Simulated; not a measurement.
**A computed series for HgF2: response to strain**

Take HgF₂ in the fluorite structure (space group Fm-3m, No. 225; a = 5.5388 Å) as the base. Axes: x, y, z lie along the cube axes.

Strains are applied to the cell and any free atomic positions relax; under biaxial strain the out-of-plane vector relaxes too.

All numbers come from DFT with PBEsol, PAW potentials and a 420 eV plane-wave cutoff, no spin-orbit coupling.

Notes on the quantities. energy relative to the base: free energy F; pressure: mean of the normal stresses, compression positive.

| change | volume per atom | energy relative to the base | pressure |
|---|---|---|---|
| base | 14.16 Å³ | 0 meV/atom | 0.01 GPa |
| biaxial strain −2.50 %, plane normal [111], relaxed out of plane | 14.10 Å³ | +2.7 meV/atom | ___ |
| biaxial strain −1.67 %, plane normal [111], relaxed out of plane | ___ | +1.1 meV/atom | 0.53 GPa |
| biaxial strain −1.25 %, plane normal [111], relaxed out of plane | 14.12 Å³ | +0.6 meV/atom | 0.38 GPa |
| biaxial strain −0.83 %, plane normal [111], relaxed out of plane | 14.14 Å³ | +0.3 meV/atom | ___ |
| biaxial strain −0.42 %, plane normal [111], relaxed out of plane | 14.15 Å³ | +0.1 meV/atom | 0.12 GPa |
| biaxial strain +0.42 %, plane normal [111], relaxed out of plane | 14.18 Å³ | 0.0 meV/atom | -0.10 GPa |
| biaxial strain +0.83 %, plane normal [111], relaxed out of plane | 14.19 Å³ | +0.2 meV/atom | -0.17 GPa |
| biaxial strain +2.08 %, plane normal [111], relaxed out of plane | 14.25 Å³ | ___ | -0.28 GPa |
| biaxial strain +2.50 %, plane normal [111], relaxed out of plane | 14.27 Å³ | +1.3 meV/atom | -0.29 GPa |

Q: Some entries are withheld; estimate them.

A: 
- biaxial strain −2.50 %, plane normal [111], relaxed out of plane, pressure: 0.89 GPa
- biaxial strain −1.67 %, plane normal [111], relaxed out of plane, volume per atom: 14.11 Å³
- biaxial strain −0.83 %, plane normal [111], relaxed out of plane, pressure: 0.23 GPa
- biaxial strain +2.08 %, plane normal [111], relaxed out of plane, energy relative to the base: +0.9 meV/atom

Whether these cells are dynamically stable was not tested.
